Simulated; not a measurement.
## YMn6Sn6: response to strain

Base system: YMn6Sn6 (space group P6/mmm, No. 191; a = 5.371 Å, c = 8.844 Å; ferromagnetic; a cell from a computed database, its experimental status unchecked). Axes: x lies along a and z along c of the hexagonal cell.

Strains are applied to the cell and any free atomic positions relax; under biaxial strain the out-of-plane vector relaxes too.

Level of theory: PBEsol, no SOC.

Notes on the quantities. pressure: mean of the normal stresses, compression positive.

| case | pressure | largest site moment | shortest interatomic distance |
|---|---|---|---|
| base | 0.0 GPa | 2.26 μB | 2.686 Å |
| biaxial strain −1.47 %, plane normal [001], relaxed out of plane | 3.2 GPa | 2.23 μB | 2.646 Å |
| biaxial strain −0.99 %, plane normal [001], relaxed out of plane | 2.1 GPa | 2.24 μB | 2.659 Å |
| biaxial strain +0.59 %, plane normal [001], relaxed out of plane | -1.1 GPa | 2.27 μB | 2.690 Å |
| biaxial strain +3.69 %, plane normal [001], relaxed out of plane | -5.9 GPa | 2.32 μB | 2.701 Å |

The magnetic state is the one reached from the starting moments; the real material's order can differ, and small cells can't hold many antiferromagnetic ones. Without a gap, meshes like the base's 8×8×5 leave anisotropic stresses uncertain by several tenths of a GPa, and small strain energies with them. Whether these cells are dynamically stable was not tested.
